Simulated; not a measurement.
**Effect of biaxial strain −0.98 %, plane normal [001], relaxed out of plane on HgSe**

Take HgSe in the zinc blende structure (space group F-43m, No. 216; a = 6.183 Å) as the base. Axes: x, y, z lie along the cube axes.

Now apply this change: biaxial strain −0.98 %, plane normal [001], relaxed out of plane (Cartesian); in-plane vectors clamped, the third vector and the atoms free.

Method: r2SCAN, scalar-relativistic without spin-orbit coupling. Γ-centred 9×9×9 mesh, Fermi–Dirac width 0.05 eV.

* **Volume per atom**: 29.41 Å³ (base 29.55 Å³)
* **Space group**: I-4m2 (No. 119) (base F-43m (No. 216))
* **Shortest interatomic distance**: 2.673 Å (base 2.678 Å)
* **Energy relative to the base (free energy F)**: +0.6 meV/atom
* **Pressure (mean of the normal stresses, compression positive)**: 0.2 GPa (base 0.0 GPa)
* **Band gap**: zero (base zero)
* **Out-of-plane strain**: +1.48 % (rough)
* **Mean in-plane stress (compression positive)**: +0.4 GPa (rough)

Final structure (turned so that z lies along the plane normal):

```
CELL_PARAMETERS angstrom
      4.32953     0.00000     0.00000
      0.00000     4.32953     0.00000
      2.16477    -2.16477     3.13742
ATOMIC_POSITIONS crystal
  Se 0.75000 0.75000 0.50000
  Hg 0.00000 0.00000 0.00000
```

A case with no gap was solved on a k-mesh chosen for an insulator, which is coarse for it. Without a gap, meshes like the base's 9×9×9 leave anisotropic stresses uncertain by several tenths of a GPa, and small strain energies with them. With Hg present, leaving out spin-orbit coupling can change the band edges. Whether these cells are dynamically stable was not tested. All final runs are without spin polarisation. A zero or small gap of HgSe can be the functional's error rather than a property of the material.
